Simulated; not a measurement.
```xyz
14
Lattice="2.9396 0.0000 0.0000 -1.4698 2.5458 0.0000 0.0000 0.0000 32.7210" Properties=species:S:1:pos:R:3 pbc="T T T"
Ti     0.0000     0.0000     0.0120
Ti     0.0000     1.6972     2.3493
Ti     0.0000     0.0000     4.6744
Ti     0.0000     1.6972     6.9996
Ti     0.0000     0.0000     9.3369
Ti     0.0000     1.6972    11.6779
Ti     0.0000     3.3943    14.0314
Ti     0.0000     0.0000    16.3725
Ti     0.0000     3.3943    18.7098
Ti     0.0000     0.0000    21.0349
Ti     0.0000     3.3943    23.3601
Ti     0.0000     0.0000    25.6974
Ti     0.0000     3.3943    28.0384
Ti     0.0000     1.6972    30.3919
```

Calculation: PBE (plane waves to 420 eV, PAW). Scalar-relativistic, without spin–orbit coupling; the runs are not spin-polarised. Its k-point mesh 27×27×3, Fermi–Dirac width 0.1 eV.

Problem. This stack holds a planar fault. Which, and at what energy?

Solution. 2 × I2 fault in 2H of Ti, layers hhhhhcchhhhhcc; about 305 mJ/m² each.
